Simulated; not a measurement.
The parent structure is MoN in the rock salt structure (space group Fm-3m, No. 225; a = 4.294 Å; a model cell, its experimental status unchecked; relaxed with 0.1 eV smearing). Axes: x, y, z lie along the cube axes.

Level of theory: PBEsol, without spin-orbit coupling.

Before the change:

| Quantity | Result |
|---|---|
| Shortest interatomic distance | 2.147 Å |

Now apply this change: strain tensor (xx, yy, zz, yz, xz, xy) = (+0.81, +1.73, −0.17, +0.59, +0.02, +1.48) %; the atoms relax in the strained cell.

### Question
Predict the new energy relative to the base, stress and shortest interatomic distance.

### Answer
The energy goes up by 6.2 meV/atom; the stress (xx, yy, zz, yz, xz, xy; compression positive) comes out as (-7.8, -10.8, -4.5, 0.4, 0.2, 1.7) GPa; the shortest interatomic distance shrinks by 0.004 Å (2.147 Å → 2.143 Å).

The yz and xy stresses have the sign that drives the shear further: at this level the rock salt cell is unstable against shear and is held only by its symmetry. The final runs are not spin-polarised. An odd electron count without spin: MoN.
